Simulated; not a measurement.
Some atoms of an NVE trajectory of WS2 (2H layers), cell W32S64, with the crystal as the starting point [in the run: it stayed crystalline; mean temperature 293 K (target 300 K); density 7.73 g/cm³]; time step 2.0 fs, velocity Verlet. All values below come from PBE + D3(BJ) (plane waves, PAW). On the run's last frame a denser k-mesh moved the forces by 0.017 eV/Å rms, the static pressure by -0.45 GPa and the free energy by -19 meV/atom, which is about how far such values are converged.

```csv
atom,mass (u),x y z (Å),v (Å/fs),F (eV/Å)
S4,32.060,1.63559 0.93232 1.54074,0.001925 -0.003438 -0.000534,-0.5530 0.3872 0.2406
S5,32.060,3.30007 3.72748 4.70386,0.003559 0.000835 0.005112,-0.2699 -0.5778 -0.0326
S19,32.060,1.64428 10.08189 7.62585,0.000859 -0.001621 -0.000500,0.0967 0.7364 0.1733
W33,183.840,4.82355 0.91156 9.32186,0.000980 0.002981 0.002040,-0.7901 -1.3689 -2.0933
W58,183.840,6.39202 1.84698 3.00954,-0.001093 -0.000017 0.000764,-0.0494 0.5118 0.1639
S66,32.060,7.89339 10.16646 10.68438,0.002643 -0.000176 0.000339,0.3978 -0.9816 0.0424
S77,32.060,12.66468 3.68596 4.73043,-0.001575 -0.002590 -0.000291,-0.0610 0.3192 0.2738
S79,32.060,11.04836 4.60784 7.63605,-0.000695 -0.001693 0.001679,0.3693 -0.2522 0.2420
```

Give their positions one step later.

x' = x + vΔt + FΔt²/(2m), with 1 eV/(Å·u) = 0.0096485 Å/fs².
| atom | x' y' z' (Å) |
|---|---|
| S4 | 1.63910 0.92568 1.53981 |
| S5 | 3.30702 3.72880 4.71406 |
| S19 | 1.64605 10.07909 7.62496 |
| W33 | 4.82542 0.91738 9.32572 |
| W58 | 6.38983 1.84700 3.01108 |
| S66 | 7.89891 10.16552 10.68508 |
| S77 | 12.66149 3.68098 4.73001 |
| S79 | 11.04719 4.60430 7.63955 |
